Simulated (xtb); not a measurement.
xtb 6.7.1, GFN2-xTB: Ti(OH)(OMe)2(NH2) (C[O][Ti]([NH2])([OH])[O]C), 16 atoms. The geometry is a generated start, not checked to be a minimum at this level.

```yaml
run_flags: --grad
method: GFN2-xTB
"--acc": 1 (default)
"--etemp (K)": 300 (default)
basis_functions: 43
valence_electrons: 44
```

```xyz
16

Ti    -0.2022     0.4695    -0.0189
O      0.7836     1.8878     0.1104
H      1.4019     2.2994     0.7201
O     -0.7719     0.1547    -1.6359
C      0.1965     0.0251    -2.6308
H      0.9692    -0.7071    -2.3320
H     -0.2776    -0.3283    -3.5586
H      0.6765     0.9988    -2.8326
O      0.5830    -0.9635     0.5670
C      0.7112    -1.4584     1.8637
H     -0.2120    -1.9750     2.1696
H      1.5430    -2.1783     1.9020
H      0.9166    -0.6435     2.5795
N     -1.7108     0.7293     1.0465
H     -2.1474     1.6499     1.1145
H     -2.4596     0.0396     0.9355
```

Charge 0 and multiplicity 1 are set for this test and not shown to be the ground state.

One run each on 1 thread. Values of broydamp tried: 0.02, 0.05, 0.1, 0.2, 0.4 (default), 0.6, 0.8, 1.

**Question.** Which value of broydamp needs the fewest SCC iterations, and what happens away from it?

**Answer.** Fewest SCC iterations, within one of each other: 0.2 with 13, 0.4 (default) with 12, 0.6 with 13, 0.8 with 13, 1 with 13. The count rises to 22 at 0.02. All converge to one solution.

```tsv
broydamp	SCC iterations	end
0.02	22	same solution
0.05	19	same solution
0.1	16	same solution
0.2	13	same solution
0.4 (default)	12	same solution
0.6	13	same solution
0.8	13	same solution
1	13	same solution
```
